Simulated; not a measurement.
# OH on the 1x1 (0001) surface of corundum (cut with top plane Al), one in a 1x1 cell, started at the site 'over Al at depth 1.0 Å'

Host crystal: corundum, with a band gap (PBE, scalar-relativistic without spin-orbit coupling).

Level of theory: r2SCAN, at the PBE geometry (plane waves to 500 eV, PAW).

Set-up: 22 atoms, 6.7 Å thick at the start under the adsorbate (thin: gaps and levels are the slab's own); mesh 6x6x1; 0.01 eV smearing; dipole correction on; single point; no symmetry held, on the structure that PBE left; spin-polarised, ending with 1.0 μB a cell, as one unpaired electron gives; orders that need a larger cell were not tried, no spin-orbit, no U, no dispersion correction. The slab shows no gap over 0.04 eV on its mesh. The program's check for a lower electronic state was not made. It is one chosen start, not shown to be the lowest state of the adsorbate.

```
Quantity                                                                                                                                         Result
--------------------------------------------------------------------------------------  ---------------------------------------------------------------
adsorption energy against H2O(g) − ½ H2(g) at the same level                                                                                    0.99 eV
change of the step from the bottom to the top vacuum level, against the clean slab                                                              0.84 eV
height of the binding atom over the mean of the host atoms within 0.3 Å of the top one                                                          1.744 Å
nearest host atoms of the binding atom                                                                           Al at 1.74 Å, O at 2.93 Å, O at 2.94 Å
note                                                                                    in the relaxation the adsorbate left its starting site by 2.7 Å
```

A negative adsorption energy means that the adsorbate is more stable on the surface than in its reference.
